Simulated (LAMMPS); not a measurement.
Molecular dynamics of HfO2 (fluorite) with 8 % of Hf sites Ca, with oxygen vacancies for neutrality, 748 atoms, at 1200 K and 0 GPa, heated as the crystal.

Computed with classical MD, Buckingham potential of Lewis and Catlow, J. Phys. C 18, 1149 (1985), first set, used with rigid ions (no shells), PPPM sums, short-range terms cut at 10 Å, modified for these runs by an r^-4 repulsive force inside the short-range force's maximum; code LAMMPS.

**Question.** What does the simulation give for the state found, the mean frequency of the vibrational (phonon) density of states, the coordination number of O by Ca, the first peak of g(r), O-O, the density?

**Answer.** state found: crystal, with Hf and Ca staying on their sites and a small part of the O (about 7 %) moving away from theirs within about 100 ps; mean frequency of the vibrational (phonon) density of states: 12.4 THz; coordination number of O by Ca: 0.30 (counted to 3.26 Å); first peak of g(r), O-O: 2.57 Å, height 3.4; density: 9.583 ± 0.002 g/cm³.

Caution: the potential ionic pair potential lewis1985a is fitted to static crystal properties with a polarisable anion, which is rigid here. Caution: the random arrangement on this lattice is imposed, and need not be a phase that exists in equilibrium.
